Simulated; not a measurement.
## rock-salt WN (0 0 1) on alpha cristobalite (0 0 1) (film strained to the substrate, started from cuts of the bulks and a machine-learned relaxation; slabs Si16O28 and N30W30, which can lie off the formulas)

A periodic stack without vacuum, rock-salt WN (0 0 1) on alpha cristobalite (0 0 1) (film strained to the substrate, started from cuts of the bulks and a machine-learned relaxation; slabs Si16O28 and N30W30, which can lie off the formulas): substrate slab Si16O28, film N30W30, surface cells [[-1, 1], [-1, -1]] and [[-3, -1], [-1, -2]], film strained by +4.5 and +4.5 %, outermost planes Si/Si and NW/NW as cut, which need not be the usual terminations and can put a slab off its formula.

The start was prepared with a machine-learned potential, and the result is one local minimum, with the in-plane cell held and forces under 0.04 eV/Å; the film can end far from its bulk form.

Level of theory: PBE (plane waves to 420 eV, PAW). Scalar-relativistic, without spin–orbit coupling; the runs are not spin-polarised. Its k-point mesh 4×4×1, Fermi–Dirac width 0.05 eV.

interface area: 51.7 Å²
period: 27.50 Å
heights between the nearest atoms of the two slabs at the two interfaces: 1.39 and 1.70 Å
Si–W contacts across the interfaces within 1.22 times the sum of covalent radii: 8, mean 2.68 Å

```xyz
104
Lattice="7.1846 -0.0018 0.2389 -0.0039 7.1865 0.1723 3.3205 -1.7320 27.5958" Properties=species:S:1:pos:R:3 pbc="T T T"
Si     2.2213     0.3808     4.5121
Si     5.8763     3.6512     5.1420
Si     5.7090     0.2632     1.3858
Si     2.3129     3.9614     1.0364
Si     4.0473     5.3690     3.2738
Si     7.6218     2.2280     2.9724
Si     3.9553     1.8636     6.7156
Si     7.5802     5.7520     6.7175
O      3.3651     1.0750     5.4270
O      7.1027     4.5375     5.7405
O      2.8710     6.3715     3.7888
O      6.4203     2.7064     3.9437
O      5.2486     6.2695     2.5884
O      0.9273     3.5421     1.8947
O      4.6819     4.6038     4.5660
O      1.6790     1.5628     3.5347
O      5.3157     2.6630     6.3068
O      0.9814     6.9819     5.5749
O      3.4659     4.2815     2.2104
O      6.9884     1.0353     2.0407
Si     1.7884     0.2160    11.8454
Si     5.6872     3.3994    12.3286
Si     5.5415    -0.0172     8.5083
Si     2.1768     3.9817     8.2957
Si     3.8796     5.3720    10.6457
Si     7.4199     2.0068    10.0341
Si     3.6368     1.7456    13.9263
Si     7.3816     5.4768    14.1479
O      2.5176     1.3259    12.7901
O      6.7223     4.2319    13.2793
O      2.8194    -0.9147    11.3010
O      6.4786     2.7613    11.0894
O      5.0493    -0.9087     9.7770
O      0.9443     3.1830     8.9511
O      4.5270     4.3850    11.7603
O      8.4632     1.0197    10.7734
O      2.9174     2.9714     7.2698
O      6.2799     6.2398     7.5661
O      5.0399     2.1245    13.1189
O      7.7187     6.6785    13.0424
O      4.2544     0.7353     7.8505
O      1.5968     5.2576     7.4629
O      3.1683     4.5039     9.4672
O      6.5656     1.1254     8.9922
N      6.2289     5.9816    18.3774
N      3.1113     0.4752    18.0087
N      4.6754     3.7481    18.7206
N      8.9247     4.4052    18.3688
N      7.4782     1.3615    18.3477
N      5.7773     3.2840    16.3236
N      3.7376     5.4296    15.4173
N      5.5665     0.4950    16.0574
N      1.5947     3.0727    15.7345
N      8.5387     0.1277    16.0144
N      5.6807    -1.1690    22.5376
N      2.2853     0.7042    22.2290
N      4.2941     2.6666    22.6331
N      8.7602     4.6709    22.6082
N      7.0710     2.2963    22.3844
N      7.0365     4.1866    20.3909
N      3.8743     5.7708    20.1000
N      5.1411     0.9962    19.5801
N      9.3107     2.3743    20.2054
N      8.3466    -0.6353    20.2281
N      5.7312    -1.2988    26.8483
N     10.0190     0.1806    26.6424
N      3.6863     3.4511    26.5097
N      8.0001     4.0425    26.7289
N      7.5346     1.2423    26.6082
N      6.2941     4.0141    24.4519
N      3.3380     5.2947    24.3032
N      4.9516     0.6874    24.5251
N      8.9423     2.7173    24.4952
N      7.7258     0.2237    24.1169
W      6.7260     4.0007    18.2169
W      3.5229     5.4446    18.1462
W      4.8422     1.9411    17.8018
W      9.2706     2.3683    17.9666
W      8.1309    -0.5085    18.1210
W      5.5960     5.5474    16.3735
W      3.5387     0.1930    16.0186
W      3.6070     3.4169    15.7919
W      8.7661     5.2558    16.2358
W      7.2140     1.7375    16.3932
W      5.9484     4.0326    22.2010
W      3.5765     5.4073    22.1941
W      5.4513     0.8285    22.2715
W      9.3429     2.6850    22.4043
W      7.9796    -0.6633    22.3274
W      5.9731    -0.9825    20.2709
W      3.1936     0.3993    20.4302
W      4.2429     2.7996    20.5448
W      9.1115     4.5142    20.5274
W      6.8453     2.0378    20.2486
W      5.8047     3.8624    26.5263
W      3.7323     5.5043    26.2450
W      5.7488     0.6811    26.5595
W      9.3034     2.1813    26.3825
W      8.2808    -1.0015    26.7141
W      6.2164    -1.1417    24.5741
W      2.5853     0.0611    24.2437
W      4.4005     2.5852    24.6708
W      8.5639     4.6912    24.8547
W      6.9942     1.9867    24.5612
```
